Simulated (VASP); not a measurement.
# ZnO: stress against strain

ZnO (wurtzite, P6_3mc, 12.401 Å³/atom and stress up to 0.16 GPa in the relaxed cell, c along z) under a strain ε along a direction in the basal plane (axis x), the other axes held. PBE in VASP (plane waves, PAW), 600 eV, 12×12×6 Γ-centred mesh, Gaussian smearing 0.05 eV; ions are relaxed, or left where forces stay under 0.02 eV/Å, within the symmetry of each cell. Stress is positive for a compressed cell.

Here s stands for strain and y for stress xx.

```
strain (%)  stress xx (GPa)
----------  ---------------
-3.00                     ?
-1.50                  2.82
-1.00                  1.84
-0.50                  0.87
0.00                   0.04
0.50                  -1.01
1.00                  -1.93
1.50                  -2.85
```

Taking a straight line for y over the 7 complete rows: Means: s 0, y -0.031. About the means, the sum of products is -13.215 and the sum of squares of s is 7.0000; the slope is their ratio. Least squares gives y = -0.031 - 1.8879·s. Residuals (row less fit): 0.019, -0.017, -0.043, 0.071, -0.035, -0.011, 0.013; standard error 0.043 (degrees of freedom: 5). The slope gives the elastic constant C11 = 189 ± 2 GPa (± standard error of the fit, which holds the terms cut off).

**Question.** Estimate the missing y (s = -3.00); what did the run itself give?

**Answer.** y = -0.031 - 1.8879 × (-3.0) = 5.633 GPa. The calculation gives 5.76 GPa, 0.127 GPa above the prediction (1.5 % of the range of y in the table). The row lies outside the fitted rows, so this is an extrapolation. From the scatter of the fitted rows alone, a prediction at this place has a standard error of 0.066 GPa, so the miss is 1.9 times that.

A polynomial of degree 2 through the 12 other runs of the series gives 5.75 there, so most of the miss is curvature that the fit leaves out. Rows are the converged runs of the series near zero and its far end. The zero-strain row is the starting cell with its ions left in place, while the strained cells had theirs relaxed with a force threshold of 0.005 eV/Å; it lies off the trend of its neighbours, gives the largest residual (0.071 GPa) and inflates the standard errors. Series whose fitted rows scatter by over a few per cent of the range, as at a crossing or softening among them, aren't shown in this form. Most that stay on the fit to the last digits aren't either.
